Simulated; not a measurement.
Band offset of ZnTe/CdTe (110) on CdTe by the potential line-up, from a (110) superlattice of 7 layers of ZnTe and 7 of CdTe (both in the zinc blende type), in-plane lattice that of CdTe; the cell holds Zn7Te14Cd7. Offsets are the edge of CdTe less that of ZnTe. The bulk edges of ZnTe are for a crystal stretched in the plane to CdTe's lattice and relaxed along the normal, so the gap between them is not that of unstrained ZnTe.

The numbers are results of PBE (plane waves to 420 eV, PAW), not measurements. Scalar-relativistic, without spin–orbit coupling; with elements this heavy it can move edges by tenths of an eV. Its k-point mesh 5×4×1, Fermi–Dirac width 0.01 eV.

```csv
quantity (eV),ZnTe,CdTe
valence edge over the bulk's mean potential (PBE),0.276,-0.177
conduction edge over the same (PBE),0.552,0.409
```

In the superlattice the mean electrostatic potential energy in CdTe lies +0.197 eV against that in ZnTe (PBE).

Problem. Work out the offsets.

Solution. Valence: -0.177 − (0.276) + (+0.197) = -0.256 eV. Conduction: 0.409 − (0.552) + (+0.197) = +0.054 eV.
